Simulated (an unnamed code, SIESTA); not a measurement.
A SIESTA input for a self-consistent single point of MgMn2O4 (P-3m1, 7 atoms in the cell) (DFT, GGA PBEsol, numerical atomic orbitals DZP, PseudoDojo PBEsol standard norm-conserving potentials (rewritten from UPF to PSML)):

```
# files in the folder: Mg.psml Mn.psml O.psml (PseudoDojo PBEsol standard)
SystemName  MgMn2O4
SystemLabel mgmn2o4

NumberOfAtoms                7
NumberOfSpecies              3
%block ChemicalSpeciesLabel
  1 12 Mg
  2 25 Mn
  3 8 O
%endblock ChemicalSpeciesLabel
LatticeConstant              1.0 Bohr
%block LatticeVectors
     5.844732041    0.000000000    0.000000000
    -2.922366965    5.061686227    0.000000000
     0.000000000    0.000000000   19.157992429
%endblock LatticeVectors
AtomicCoordinatesFormat      ScaledCartesian
%block AtomicCoordinatesAndAtomicSpecies
     0.000000000    0.000000000    0.000000000  1
     0.000000000    0.000000000   13.999319808  2
     0.000000000    0.000000000    5.158672621  2
     2.922368628    1.687227055    2.375974221  3
    -0.000003552    3.374459172   16.782018208  3
     2.922368628    1.687227055   12.477217309  3
    -0.000003552    3.374459172    6.680775120  3
%endblock AtomicCoordinatesAndAtomicSpecies

XC.functional                GGA
XC.authors                   PBEsol
PAO.BasisSize                DZP
PAO.EnergyShift              0.01 Ry
MeshCutoff                   350 Ry
%block kgrid.MonkhorstPack
    7   0   0  0.0
    0   7   0  0.0
    0   0   2  0.0
%endblock kgrid.MonkhorstPack
OccupationFunction           MP
OccupationMPOrder            0
ElectronicTemperature        2320.9 K
Spin                         polarized
%block DM.InitSpin
  1 +0.00
  2 +4.00
  3 +4.00
  4 +0.00
  5 +0.00
  6 +0.00
  7 +0.00
%endblock DM.InitSpin

MaxSCFIterations             150
SCF.Mixer.Method             Pulay
SCF.Mixer.Weight             0.1
SCF.Mixer.History            8
SCF.DM.Tolerance             1.0E-04
Diag.ParallelOverK           true
WriteForces                  true
Charge.Mulliken              end
```

**Question.** Write the same calculation as an input for the unnamed code.

**Answer.** One input that does it (others would too):

Unnamed-code input:
```yaml
crystal:
  lattice:
    - [3.092899, 0.000000, 0.000000]
    - [-1.546450, 2.678529, 0.000000]
    - [0.000000, 0.000000, 10.137973]
  atoms:
    - { symbol: Mg, position_ang: [0.000000, 0.000000, 0.000000] }
    - { symbol: Mn, position_ang: [0.000000, 0.000000, 7.408121], spin: 4.0 }
    - { symbol: Mn, position_ang: [0.000000, 0.000000, 2.729852], spin: 4.0 }
    - { symbol: O, position_ang: [1.546451, 0.892842, 1.257311] }
    - { symbol: O, position_ang: [-0.000002, 1.785687, 8.880662] }
    - { symbol: O, position_ang: [1.546451, 0.892842, 6.602659] }
    - { symbol: O, position_ang: [-0.000002, 1.785687, 3.535314] }
kpoints:
  mp_grid: { grid: [7, 7, 2] }
hamiltonian:
  xc: pbesol
  pseudopotentials: { paw: { folder: ./paw }, kind: paw }
magnetization:
  spin_polarized: true
scf:
  occupations: { method: gaussian, width: 0.2 }
output:
  forces: true
  eigenvalues: true
  stress: true
```

Basis, cutoffs, solver keys and any potentials are the target program's own. This input uses DFT, PBEsol, plane waves, PAW files made with PBE.

The starting cell comes from a database of computed structures (which also holds hypothetical and non-ambient phases and stackings), without a prior relaxation at this level. Its lattice was rescaled by a random factor within 2.5 % of one.
